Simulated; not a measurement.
CaO: response to strain

The parent structure is CaO in the rock salt structure (space group Fm-3m, No. 225).

```
CaO
1.0
    0.00000     2.41540     2.41540
    2.41540     0.00000     2.41540
    2.41540     2.41540     0.00000
Ca O
1 1
Direct
  0.00000   0.00000   0.00000
  0.50000   0.50000   0.50000
```

Cartesian axes are those of the cell as printed.

Strains are applied to the cell and any free atomic positions relax; under biaxial strain the out-of-plane vector relaxes too.

Computed with DFT with PBE, PAW potentials and a 420 eV plane-wave cutoff, spin-orbit coupling left out.

Notes on the quantities. pressure: mean of the normal stresses, compression positive.

```csv
variant,electron mass,pressure,band gap,smallest direct gap,volume per atom
base,"1.4 mₑ along k, 0.44 mₑ across (at X)",0.00 GPa,3.66 eV,4.03 eV,14.09 Å³
"biaxial strain −2.50 %, plane normal [111], relaxed out of plane","1.4 mₑ along k, 0.43 mₑ across (at X)",4.22 GPa,3.59 eV,3.95 eV,13.57 Å³
"biaxial strain −1.67 %, plane normal [111], relaxed out of plane","1.4 mₑ along k, 0.43 mₑ across (at X)",2.74 GPa,3.62 eV,3.98 eV,13.75 Å³
"biaxial strain −1.25 %, plane normal [111], relaxed out of plane","1.4 mₑ along k, 0.44 mₑ across (at X)",2.02 GPa,3.63 eV,3.99 eV,13.83 Å³
"biaxial strain −0.83 %, plane normal [111], relaxed out of plane","1.4 mₑ along k, 0.44 mₑ across (at X)",1.32 GPa,3.64 eV,4.01 eV,13.92 Å³
"biaxial strain +0.83 %, plane normal [111], relaxed out of plane","1.4 mₑ along k, 0.45 mₑ across (at X)",-1.25 GPa,3.63 eV,4.02 eV,14.26 Å³
"biaxial strain +1.25 %, plane normal [111], relaxed out of plane","1.4 mₑ along k, 0.45 mₑ across (at X)",-1.85 GPa,3.62 eV,4.01 eV,14.35 Å³
"biaxial strain +1.67 %, plane normal [111], relaxed out of plane","1.4 mₑ along k, 0.45 mₑ across (at X)",-2.44 GPa,3.60 eV,4.00 eV,14.44 Å³
"biaxial strain +2.08 %, plane normal [111], relaxed out of plane","1.4 mₑ along k, 0.45 mₑ across (at X)",-3.00 GPa,3.59 eV,3.99 eV,14.52 Å³
"biaxial strain +2.50 %, plane normal [111], relaxed out of plane","1.4 mₑ along k, 0.45 mₑ across (at X)",-3.55 GPa,3.57 eV,3.97 eV,14.61 Å³
```

Effective masses come from finite differences of ±0.01 Å⁻¹. Along k means along the line from Γ to the band edge. Whether these cells are dynamically stable was not tested.
